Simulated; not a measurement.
The parent structure is MgO in the wurtzite structure (space group P6_3mc, No. 186; a = 3.303 Å, c = 5.021 Å; a cell from a computed database, its experimental status unchecked). Axes: x lies along a and z along c of the hexagonal cell.

One thing is altered: biaxial strain +4.05 %, plane normal [001], relaxed out of plane (Cartesian); in-plane vectors clamped, the third vector and the atoms free. The cell does not stay wurtzite: c shrinks to 4.236 Å and the structure becomes the flat-layered hexagonal one (P6_3/mmc, No. 194), in which each Mg has five O neighbours. All results below are for that structure.

Levels (PAW): PBEsol (420 eV, no SOC); r2SCAN (500 eV, no SOC).

The geometry is relaxed with PBEsol.

| Quantity | Result |
|---|---|
| PBEsol band gap | 3.36 eV |
| PBEsol gap character | direct at Γ |
| PBEsol pressure | 32.1 kbar |
| PBEsol width of the top valence band | 1.35 eV |

With r2SCAN at the same geometry, the band gap rises by 0.794 eV to 4.16 eV; the gap character is still direct at Γ; the pressure falls by 9.44 kbar to 22.6 kbar; the width of the top valence band goes up by 0.02 eV to 1.37 eV.

Single points use the geometry relaxed with PBEsol. Their cutoffs differ, which shifts pressures a little. No phonon test of stability was made. With PBEsol the strained cell ends below the energy of the unstrained wurtzite cell, and it is under in-plane compression although it was stretched, since it has changed to another structure. Neither is the structure that MgO has at room temperature and ambient pressure. Labels are those of the standard path for the cell's own space group.
